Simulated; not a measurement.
Band offsets of GaAs less GaP at a (0001) junction, both in the wurtzite type (GaP and GaAs held in this type, which need not be the stable form) on the lattice of GaP, plain interfaces, from a 14/4 superlattice relaxed at PBE. r2SCAN ran on that geometry too; HSE06 ran only on the bulk cells of GaP and strained GaAs, at their PBE geometries and on coarser meshes.

Values marked by level come from PBE (plane waves to 420 eV, PAW); r2SCAN (plane waves to 500 eV, PAW); HSE06 (plane waves to 420 eV, PAW). Geometries and values that name no level are of the first. Scalar-relativistic, without spin–orbit coupling; PBE gaps are too small against experiment. Its k-point mesh 9×9×1, Fermi–Dirac width 0.01 eV. HSE06 ran on meshes of its own (6×6×3); its edges and gaps are taken over the mesh and over extra points off it, mostly where PBE has its edges.

```json
[
 {"level": "PBE", "valence offset (eV)": "+0.66", "conduction offset (eV)": "–", "alignment": "–"},
 {"level": "r2SCAN", "valence offset (eV)": "+0.67", "conduction offset (eV)": "-0.23", "alignment": "–"},
 {"level": "HSE06 edges, PBE line-up", "valence offset (eV)": "___", "conduction offset (eV)": "___", "alignment": "–"}
]
```

Problem. What belongs in the gaps?

Solution. 
- HSE06 edges, PBE line-up, valence offset (eV): +0.69
- HSE06 edges, PBE line-up, conduction offset (eV): -0.25

Against the last row, PBE's valence offset differs by -0.03 eV (PBE less that row).
